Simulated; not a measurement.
Start from CaSnS3 in the cubic perovskite structure (space group Pm-3m, No. 221; a = 4.945 Å; a model cell, its experimental status unchecked). Axes: x, y, z lie along the cube axes.

Method: PBEsol, PAW, cutoff 420 eV, no spin-orbit coupling.

For the base:

Pressure: 0.0 GPa
Band gap: zero
Shortest interatomic distance: 2.473 Å

Now apply this change: compressive biaxial strain of 2.29 % in the plane normal to [110], as in epitaxy on a mismatched substrate; the out-of-plane cell vector and the atoms relax.

Question: What does the calculation give for the energy relative to the base after the change?

Answer: The energy increases by 8.5 meV/atom.

Question: Predict the new pressure.

Answer: The pressure (mean of the normal stresses, compression positive) goes from zero to 1.7 GPa.

Question: How does this affect the band gap?

Answer: The band gap is still zero.

Question: What happens to the shortest interatomic distance?

Answer: The shortest interatomic distance decreases by 0.057 Å to 2.416 Å.

Without a gap, meshes like the base's 10×10×10 leave anisotropic stresses uncertain by several tenths of a GPa, and small strain energies with them. Whether these cells are dynamically stable was not tested. All final runs are without spin polarisation. Many cubic perovskites are stable only at high temperature; tilts and polar distortions were not tested.
